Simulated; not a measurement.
Start from SnSe2 in the CdI2 type structure (space group P-3m1, No. 164; a = 3.794 Å, c = 5.742 Å, as relaxed with PBEsol-D3(BJ); layered, stacked along the Cartesian z axis). Axes: x lies along a and z along c of the hexagonal cell.

Now apply this change: uniaxial stress, 1 GPa tension along x; all other stress components relax to zero.

Levels (PAW, earlier PAW set): PBEsol-D3(BJ) (420 eV, scalar-relativistic without spin-orbit coupling); r2SCAN (500 eV, scalar-relativistic without spin-orbit coupling); PBEsol+SOC (420 eV, with spin-orbit coupling).

One geometry, relaxed with PBEsol-D3(BJ), under each level:

| level | band gap | electron mass |
|---|---|---|
| PBEsol-D3(BJ) | zero | – |
| r2SCAN | [?] | [?] |
| PBEsol+SOC | zero | – |

**Question.** Give the withheld r2SCAN results.

**Answer.** 
- r2SCAN, band gap: 0.25 eV
- r2SCAN, electron mass: 0.64 mₑ along y, 0.17 mₑ across (off the special points)

Single points use the geometry relaxed with PBEsol-D3(BJ). The mesh was chosen for an insulator and is coarse for the gapless case. The r2SCAN conduction band minimum was located only on the 10 × 10 × 6 mesh; the true minimum may lie between its points, so the gap is an upper bound and the electron mass is approximate. Differences between runs with and without spin-orbit coupling are approximate. Load acts through the strain it causes; cell and atoms are relaxed under it. Effective masses come from finite differences of ±0.01 Å⁻¹. Beyond what the load breaks, stability against distortions was not tested. The runs without spin-orbit coupling are not spin-polarised. Gaps under 0.05 eV, about the width of the smearing, are given as zero. Measured SnSe2 is a semiconductor with a clear gap: the zero or small gaps here come from the levels of theory and from the PBEsol-D3(BJ) geometry, whose layer spacing is too short, which narrows the gap. Labels are those of the standard path for the cell's own space group.
